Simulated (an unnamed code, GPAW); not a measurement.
A GPAW input for a self-consistent single point of the (100) slab of ZrB (cut from a parent of space group no. 225; 8 atoms in the cell) (DFT PBE, plane waves, GPAW PAW datasets PBE (gpaw-data 1.0.1)):

```python
from ase import Atoms
from ase.units import GPa
from gpaw import GPAW

atoms = Atoms(['B', 'B', 'B', 'B', 'Zr', 'Zr', 'Zr', 'Zr'],
              cell=[[3.473761, 0.000000, 0.000000],
                    [-3.473761, 3.473761, 0.000000],
                    [0.000000, 0.000000, 23.369000]],
              scaled_positions=[[0.000000, 0.000000, 0.447447],
                                [1.000000, 0.500000, 0.342334],
                                [0.000000, 0.000000, 0.657666],
                                [1.000000, 0.500000, 0.552557],
                                [0.000000, 0.000000, 0.342334],
                                [1.000000, 0.500000, 0.447447],
                                [0.000000, 0.000000, 0.552557],
                                [1.000000, 0.500000, 0.657666]],
              pbc=True)

calc = GPAW(mode={'name': 'pw', 'ecut': 950},
            xc='PBE',
            kpts=(7, 7, 1),
            occupations={'name': 'methfessel-paxton', 'width': 0.2, 'order': 0},
            nbands=-16,
            convergence={'density': 1e-05, 'energy': 1e-05},
            symmetry={'symmorphic': False, 'tolerance': 0.0005},
            maxiter=120,
            txt='-')

atoms.calc = calc

energy = atoms.get_potential_energy()
print('Energy (eV):', round(energy, 6))
forces = atoms.get_forces()
print('Forces (eV/Ang):')
print(forces.round(5))
stress = atoms.get_stress()
print('Stress (GPa, Voigt):', (stress / GPa).round(4))
```

**Question.** Translate this input to the unnamed code.

**Answer.** One input that does it (others would too):

Unnamed-code input:
```yaml
crystal:
  lattice:
    - [3.47376100, 0.00000000, 0.00000000]
    - [-3.47376100, 3.47376100, 0.00000000]
    - [0.00000000, 0.00000000, 23.36900000]
  atoms:
    - { symbol: B, position_ang: [0.00000000, 0.00000000, 10.45638894] }
    - { symbol: B, position_ang: [1.73688050, 1.73688050, 8.00000325] }
    - { symbol: B, position_ang: [0.00000000, 0.00000000, 15.36899675] }
    - { symbol: B, position_ang: [1.73688050, 1.73688050, 12.91270453] }
    - { symbol: Zr, position_ang: [0.00000000, 0.00000000, 8.00000325] }
    - { symbol: Zr, position_ang: [1.73688050, 1.73688050, 10.45638894] }
    - { symbol: Zr, position_ang: [0.00000000, 0.00000000, 12.91270453] }
    - { symbol: Zr, position_ang: [1.73688050, 1.73688050, 15.36899675] }
basis:
  ecutwfc: 420.0
kpoints:
  mp_grid: { grid: [7, 7, 1] }
hamiltonian:
  xc: pbe
  pseudopotentials: { paw: { folder: ./paw }, kind: paw }
scf:
  occupations: { method: gaussian, width: 0.2 }
output:
  forces: true
  eigenvalues: true
  stress: true
```

Basis, cutoffs, solver keys and any potentials are the target program's own. This input uses DFT, PBE, plane waves, PAW files.

The starting cell comes from a database of computed structures (which also holds hypothetical and non-ambient phases and stackings), without a prior relaxation at this level. The slab is cut from that crystal, and its faces are unrelaxed.
